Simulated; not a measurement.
Worked example: self-consistent single point of BeO (P6_3mc, 4 atoms in the cell) in the unnamed code.

Method: PBE0 (plane waves, PAW; the unnamed code).

```
BeO
1.0
    2.67434     0.00000     0.00000
   -1.33717     2.31605     0.00000
    0.00000     0.00000     4.34364
Be O
2 2
Direct
  0.33333   0.66667   0.00016
  0.66667   0.33333   0.50016
  0.33333   0.66667   0.37734
  0.66667   0.33333   0.87734
```

Reference input (self-consistent single point, DFT, PBE0, plane waves, default PAW files): basis.ecutwfc = 420 eV; kpoints.mp_grid.grid = 9 9 5; hamiltonian.xc = pbe0; hamiltonian.pseudopotentials = {kind: paw}, with the files named one by one; scf.occupations.method = fixed. This run's input differs from it in these lines:

Unnamed-code input:
```diff
@@ -11,3 +11,3 @@
 basis:
-  ecutwfc: 420.0 eV
+  ecutwfc: 335.0 eV
 kpoints:
```

Output (repeated stretches shortened):

```
   [... inner SCF lines left out ...]
SCF 1 stopped early in 2 iterations: F = -1326.066968 eV  dr2 = 1.59e-3
Functional: x = 0.75 pbe(κ = 0.804, μ = 0.2195149727645171) + 0.25 exact, c = pbe(β = 0.06672455060314922)
Exchange kernel: α = 0.2500, full range, Wigner–Seitz truncation, v(0) = 16929.1046 eV·Å³, q-mesh 9×9×5, nearest image of the exchange supercell L = 21.72 Å, …
SCF 2 stopped early in 6 iterations: F = -1326.553713 eV  dr2 = 4.46e-7
hybrid outer 1: dexx = +4.957e-3 eV, tail = 9.93e-6 eV
Exchange kernel: α = 0.2500, full range, Wigner–Seitz truncation, v(0) = 16929.1046 eV·Å³, q-mesh 9×9×5, nearest image of the exchange supercell L = 21.72 Å, …
SCF 3 converged in 3 iterations: F = -1326.553775 eV  dr2 = 3.78e-9
hybrid outer 2: dexx = +1.652e-7 eV, tail = 1.46e-8 eV, Δε = 1.87e-3 eV (about 1.13e-4 eV left of the loop's levels), ΔF = 1.59e-4 eV/Å (tail 2.37e-4)
the search or the solves at the SCF's close seem to have found levels that the self-consistency loop had missed (the run counts 2) …
hybrid SCF converged: 2 outer / 9 inner (+2 warm-up), last move |dexx| = 1.65e-7 eV, tail = 1.46e-8 eV
Stability not checked (fock_operator)
Free energy (F): -1326.553783 eV
Frozen-core exchange: fock
Internal energy: -1326.553783 eV  (E = F + TS)
E sigma→0 (E₀):  -1326.553783 eV
Fermi energy:    4.522303 eV
--- Forces (eV/Å), atoms counted from 1 ---
   [... lines left out ...]
  atom   4  O      0.00000000    -0.00000000     0.02888213
--- Stress (GPa, compression-positive) ---
        2.041504       0.000000       0.000000
        0.000000       2.041504      -0.000000
        0.000000       0.000000       2.023922
  P = ⅓ Tr σ = 2.0356 GPa (20.356 kbar)
  The stress holds the Pulay correction. Without it, at fixed plane waves, as pw.x and ABINIT print it: P = -9.6091 GPa
```

The run converged, with 11 iterations in all over 3 SCF loops. Against the reference run the free energy rises by 64.7 meV/atom, the pressure goes from 2.92 to 2.04 GPa, the largest force hardly changes (0.028 to 0.029 eV/Å) and the gap on the mesh goes from 10.547 to 10.53 eV.

The starting cell comes from a database of computed structures (which also holds hypothetical and non-ambient phases and stackings), without a prior relaxation at this level. Its lattice was rescaled by a random factor within 2.5 % of one. The unnamed code's pressure includes its estimate of the finite-basis (Pulay) stress. Without the estimate this run gives -9.61 GPa. The cutoff lies below the one recommended for these files.

Cost on one core of a shared machine: roughly 30 s.
